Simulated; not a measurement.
The reference is Lu in the hcp (Mg type) structure (space group P6_3/mmc, No. 194; relaxed with 0.1 eV smearing).

```xyz
2
Lattice="3.4432 0.0000 0.0000 -1.7216 2.9819 0.0000 0.0000 0.0000 5.3669" Properties=species:S:1:pos:R:3 pbc="T T T"
Lu     1.7216     0.9940     4.0251
Lu     0.0000     1.9879     1.3417
```

Cartesian axes are those of the cell as printed.

Calculations: PBEsol, PAW, 420 eV (without spin-orbit coupling).

One thing is altered: every lattice vector is shortened by 1.00 %; the atoms relax in the strained cell.

**Question.** Predict the stress tensor and what it implies for the stiffness.

**Answer.** Stress of the strained cell less that of the base (GPa, compression positive):
```
    1.6     0.0     0.0
    0.0     1.6     0.0
    0.0     0.0     1.5
```

Then B = −ΔP/(ΔV/V₀) with ΔV/V₀ = -0.0297 gives secant stiffness values (nonlinear terms included at this strain): B (at held cell shape, above the free-shape value) ≈ 53 GPa.

Stability against distortions was not tested.
